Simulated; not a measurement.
Sn on the W site (monolayer 1H WSe2 host)

Computed with PBE, PAW (plane waves to 420 eV). Cell and caveats: 108-site cell; Γ-point k-points; start: the W site; no spin–orbit coupling; only a state without spin polarisation was tried, so a magnetic one may lie lower; zone-centre errors of half an eV possible.

Neighbours after relaxation, in Å: of the Sn atom: Se 2.67, Se 2.67, Se 2.70, Se 2.70, Se 2.70, Se 2.70.

Formation energies E_f are those of the neutral cell. Chemical conditions: Se-rich (Δμ(W) = -1.68 eV, Δμ(Sn) = -1.07 eV, bounded by SnSe2 (P-3m1); only phases computed here count, gases as isolated molecules at 0 K); W-rich (Δμ(W) = 0.00 eV, Δμ(Sn) = -0.078 eV, bounded by orthorhombic SnSe; only phases computed here count, gases as isolated molecules at 0 K). Reference phases: Sn: beta tin, W: bcc W.

```tsv
charge	moment (μB)	point group	largest move off a lattice site (Å)	E_f, Se-rich (eV)	E_f, W-rich (eV)
0	not spin-polarised	C2v	0.22	3.51	4.20
```

Point groups are those of the whole cell at tolerances of 0.03 and 0.1 Å ("near" where only the looser one holds); none is given for unsettled states.

All states together cost very roughly 50 core-minutes.
